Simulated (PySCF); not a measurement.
PySCF 2.14.0, B3LYP/def2-svp, df: Cd(OH)(k2OAc) (CC1[O][Cd]([OH])<-[O]=1), 10 atoms. The geometry is a generated start, not checked to be a minimum at this level.

- task: energy
- method: b3lyp
- basis: def2-svp
- two-electron scheme: density fitting
- mol.max_memory: 16000 MB
- mf.max_cycle: 100
- mf.conv_tol: 1e-09 (default)
- mf.grids.level: 3 (default)
- effective core potentials: those of the basis set, past Kr
- basis functions: 121
- grid points: 132104

It runs on a single node (Arm Neoverse V2, 96 cores on 1 socket, no SMT, 1 L3 cache group).

Wall times, medians of two to five repeats, each run alone on the node (launch to exit). Processes are pinned to neighbouring cores unless said otherwise. Build: PyPI wheel: OpenMP (GNU), a bundled serial OpenBLAS 0.3.3 under its C layer, NumPy's threaded OpenBLAS held to generic ARMv8 kernels, libcint, Libxc. Other compilers and libraries give other times. Scratch files lie in a memory file system.

All on 16 threads, 1 BLAS thread. Base settings, kept where nothing else is said: mf.init_guess = minao (default), mf.DIIS = CDIIS (default), mf.diis_space = 8 (default), mf.level_shift = 0 (default), mf.damp = 0 (default), mf.diis_start_cycle = 1 (default), mf.diis = true (default), newton = off (default). The settings tried:
- mf.diis_space = 4
- mf.DIIS = EDIIS
- mf.DIIS = ADIIS
- mf.init_guess = 1e
- mf.level_shift = 0.5 Hartree
- mf.init_guess = huckel
- mf.init_guess = atom
- the base settings
- mf.damp = 0.7, mf.diis_start_cycle = 999, mf.diis = false
- newton = Hessian by the SCF's own integrals
- mf.diis_space = 16
- mf.damp = 0.5, mf.diis_start_cycle = 5
- mf.level_shift = 0.2 Hartree

Task: Which setting needs the fewest Fock builds (products with the orbital Hessian counted alike), and is it also the fastest?

Result: Fewest Fock builds (products with the orbital Hessian counted alike), with those close behind: mf.init_guess = atom (15); the base settings (16); mf.diis_space = 16 (16). Shortest time: mf.init_guess = atom, 2.3 s; level within 8 % or the scatter of repeats: the base settings; mf.diis_space = 16. No convergence: mf.DIIS = EDIIS (without SCF convergence in 100 cycles).

| setting | Fock builds (products with the orbital Hessian counted alike) | SCF cycles | wall time |
|---|---|---|---|
| mf.init_guess = atom | 15 | 13 | 2.3 s |
| mf.diis_space = 16 | 16 | 14 | 2.4 s |
| the base settings | 16 | 14 | 2.4 s |
| mf.damp = 0.5, mf.diis_start_cycle = 5 | 18 | 16 | 2.6 s |
| mf.diis_space = 4 | 21 | 19 | 2.9 s |
| mf.level_shift = 0.2 Hartree | 20 | 18 | 2.9 s |
| mf.init_guess = huckel | 21 | 19 | 2.9 s |
| mf.init_guess = 1e | 24 | 22 | 3.3 s |
| mf.DIIS = ADIIS | 24 | 22 | 3.4 s |
| mf.level_shift = 0.5 Hartree | 27 | 25 | 3.6 s |
| mf.damp = 0.7, mf.diis_start_cycle = 999, mf.diis = false | 30 | 28 | 3.7 s |
| newton = Hessian by the SCF's own integrals | 72 | — | 9.2 s |
| mf.DIIS = EDIIS | 101 | 100 | not converged |
